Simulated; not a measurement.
This concerns the surface energy of the clean, stoichiometric InP(110) slab with relaxed, buckled surfaces, the mean of its two faces. Reaction: 11 InP (zinc blende) → cell A.

Cell A: a slab of InP (zinc blende, F-43m) cut along (110), 22 atoms, rectangular cell of 4.21 × 5.96 Å (25.1 Å²), symmetry Pmm2 within 0.02 Å, 21.5 Å thick under 16 Å of vacuum, in-plane vectors held at the crystal's; planes from bottom to top: P | In | InP × 9 | In | P; no atoms added or missing; on each face the outermost In has relaxed inward, bound to 3 P at 2.54 Å, and P stands outermost; spin state with PBE: run without spin, k-point mesh 7×5×1.
```yaml
crystal:
  lattice:
    - [4.21443, 0.00000, 0.00000]
    - [0.00000, 5.96010, 0.00000]
    - [0.00000, 0.00000, 37.39270]
  atoms:
    - { symbol: In, position: [0.00000, 0.94035, 0.23013] }
    - { symbol: P, position: [0.50000, 0.73140, 0.21205] }
    - { symbol: In, position: [0.50000, 0.51080, 0.27182] }
    - { symbol: P, position: [0.00000, 0.26059, 0.27530] }
    - { symbol: In, position: [0.00000, 0.00730, 0.33198] }
    - { symbol: P, position: [0.50000, 0.75568, 0.33002] }
    - { symbol: In, position: [0.50000, 0.50985, 0.38674] }
    - { symbol: P, position: [0.00000, 0.25958, 0.38773] }
    - { symbol: In, position: [0.00000, 0.00773, 0.44385] }
    - { symbol: P, position: [0.50000, 0.75790, 0.44349] }
    - { symbol: In, position: [0.50000, 0.50882, 0.50000] }
    - { symbol: P, position: [0.00000, 0.25880, 0.50000] }
    - { symbol: In, position: [0.00000, 0.00773, 0.55615] }
    - { symbol: P, position: [0.50000, 0.75790, 0.55651] }
    - { symbol: In, position: [0.50000, 0.50985, 0.61326] }
    - { symbol: P, position: [0.00000, 0.25958, 0.61227] }
    - { symbol: In, position: [0.00000, 0.00730, 0.66802] }
    - { symbol: P, position: [0.50000, 0.75568, 0.66998] }
    - { symbol: In, position: [0.50000, 0.51080, 0.72818] }
    - { symbol: P, position: [0.00000, 0.26059, 0.72470] }
    - { symbol: In, position: [0.00000, 0.94035, 0.76987] }
    - { symbol: P, position: [0.50000, 0.73140, 0.78795] }
```

Reference: InP (zinc blende, F-43m), 2 atoms in the cell, the relaxed perfect crystal repeated, atoms not moved again, k-point mesh 7×5×14 on the run's own vectors.

All numbers come from an electronic-structure code, plane waves with PAW, its PAW set soft_1, cutoff 420 eV, 500 eV for r2SCAN. The structures are at rest with PBE, within the held lattices; other levels are single points on them. HSE06 runs on coarser k-point meshes, mended by the PBE difference between the two meshes. Neutral cells; Fermi-Dirac smearing of at most 0.05 eV in the solids, energies taken to zero width. The lattices are those relaxed with PBE, so at other levels the solids can be strained, which adds to the spread. Larger cells are relaxed from a start prepared with the learned potential CHGNet till forces fall under 0.03 eV/Å, which some starts already meet. A dispersion term (D3(BJ), or D4 for r2SCAN) was computed beside these levels and is taken off wherever the name lacks it. Space groups of crystals are read within 0.01 Å. No zero-point or thermal terms. No structure search was made; lower ones may exist. Spin-orbit coupling is left out. No correction for cell size. Cell A has symmetry Pmm2 within 0.02 Å and got no random move, so less symmetric positions, which may lie lower, weren't tried.

Q: Give the value at the level HSE06.

A: 0.68 J/m², for 11 InP (zinc blende) → cell A.

Q: What do the other levels give, and how wide is the spread?

A: 
```json
[
 {"Method": "PBE", "value (J/m²)": "0.59", "less HSE06": "-0.09"},
 {"Method": "r2SCAN", "value (J/m²)": "0.71", "less HSE06": "0.03"}
]
```

The levels shown span 0.12 J/m², from PBE (0.59) to r2SCAN (0.71).
